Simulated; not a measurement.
Data:

```
CELL_PARAMETERS angstrom
      3.73291     0.00000     0.00000
      1.86645     3.23279     0.00000
      1.86645    -1.07760     2.93885
ATOMIC_POSITIONS crystal
  Li 0.00000 0.00000 0.00000
  Cl 0.00000 0.50000 0.50000
```

No spin polarisation.

The values are results of DFT with PBE, PAW potentials and a 420 eV plane-wave cutoff, spin-orbit coupling left out, not measurements. k-mesh 11×11×11 (Γ-centred); smearing 0.05 eV (Fermi–Dirac).

Q: Predict the pressure, gap character and space group.

A: The pressure (mean of the normal stresses, compression positive) comes out as -1.09 GPa and the gap character is direct at Γ. The space group is R-3m (No. 166).

The cells carry an imposed strain or load. Stability against distortions was not tested. The cell was made from LiCl in the rock salt structure (space group Fm-3m, No. 225) by this change: biaxial strain +2.50 %, plane normal [111], relaxed out of plane.
